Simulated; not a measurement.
Defect: interstitial H in Ta3N5 (Cmcm), charge state +1. The step: several atoms move together, H the farthest; the atom moves 1.48 Å along (0.13, 0.07, -0.12) of the unit cell; the moving atom starts with neighbours N at 1.04 Å and ends with N at 1.05 Å. DFT values are from the program (plane-wave PAW, 420 eV unless said) in a cell of 96 host sites, spin-restricted, static, with no finite-size correction. The charge state is imposed; whether it is stable for some Fermi level was not computed. Sites that were not tried may lie lower. For the PBE band: the saddle point's order was not checked.

| Level | Forward barrier (eV) | Cost of the band or of the saddle's single point |
|---|---|---|
| CHGNet universal potential (has no charge state), its own band | 1.07 | - |
| PBE, the Γ point alone, band relaxed | 1.14 | around 30 core-minutes (rough) |
| PBE, a 2×2×2 k-point mesh shifted by half a step, same geometries | 1.16 | very roughly 7 core-minutes |
| r2SCAN at 500 eV, the Γ point alone, same geometries | ___ | about 110 core-seconds (a rough figure) |

Task: Some entries are withheld; supply them.

Result: 
- r2SCAN at 500 eV, the Γ point alone, same geometries, Forward barrier (eV): 1.24

The program is an electronic-structure code.
